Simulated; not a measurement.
Take HgS (space group P3_221, No. 154; a = 4.139 Å, c = 9.408 Å; made of chains) as the base.

Structures relaxed with PBEsol, no spin-orbit coupling.

Base:

Simulated powder pattern, Mo Kα, λ = 0.71073 Å (kinematic, ideal powder, no thermal factors, no anomalous dispersion; the 8 strongest lines at most, above 2 %, up to 2θ = 40°):

```json
[
 {"2θ (°)": "12.18", "I/Imax (%)": "100", "hkl": "(101)"},
 {"2θ (°)": "13.01", "I/Imax (%)": "24", "hkl": "(003)"},
 {"2θ (°)": "14.32", "I/Imax (%)": "100", "hkl": "(012)"},
 {"2θ (°)": "19.78", "I/Imax (%)": "34", "hkl": "(110)"},
 {"2θ (°)": "20.82", "I/Imax (%)": "37", "hkl": "(104)"},
 {"2θ (°)": "23.29", "I/Imax (%)": "22", "hkl": "(021)"},
 {"2θ (°)": "23.75", "I/Imax (%)": "37", "hkl": "(113)"},
 {"2θ (°)": "30.74", "I/Imax (%)": "21", "hkl": "(211)"}
]
```

Modification: a fraction x = 0.667 of the S sites is given to O, ordered in a cell of 12 atoms (starting symmetry P1) and fully relaxed.

Starting cell:

```xyz
12
Lattice="-3.8513 0.0000 0.0000 0.0000 -6.6706 0.0000 1.9256 3.3353 8.7546" Properties=species:S:1:pos:R:3 pbc="T T T"
Hg    -1.1165     0.0000     5.8364
Hg     0.8091    -3.3353     5.8364
Hg    -1.3674    -4.3022     2.9182
Hg     0.5583    -0.9669     2.9182
Hg    -3.2930    -5.7037     0.0000
Hg    -1.3674    -2.3684     0.0000
S     -1.9262     0.0000     1.4591
O     -0.0006    -3.3353     1.4591
S     -0.9625     1.6671     7.2955
O      0.9631    -1.6682     7.2955
O     -2.8882    -5.0025     4.3773
O     -0.9625    -1.6671     4.3773
```

Question: Where do the lines fall after the change?

Answer: 
Simulated powder pattern, Mo Kα, λ = 0.71073 Å (kinematic, ideal powder, no thermal factors, no anomalous dispersion; the 8 strongest lines at most, above 2 %, up to 2θ = 40°):

```
2θ (°)  d (Å)  I/Imax (%)       hkl
------  -----  ----------  --------
12.68   3.217          94     (110)
13.10   3.115         100  (1 -1 1)
13.17   3.098          40     (112)
13.46   3.033          92     (003)
13.58   3.005          90     (022)
14.95   2.732          76  (0 2 -1)
15.34   2.663          84  (-1 1 2)
15.51   2.634          76     (113)
```

The indices refer to each structure's own conventional cell; one index is shown for lines that coincide. The space group is now P1 (No. 1).

Each cell is one ordered arrangement of few atoms, which overstates ordering effects compared with a random alloy. No phonon test of stability was made. No dispersion term is included in the PBEsol runs.
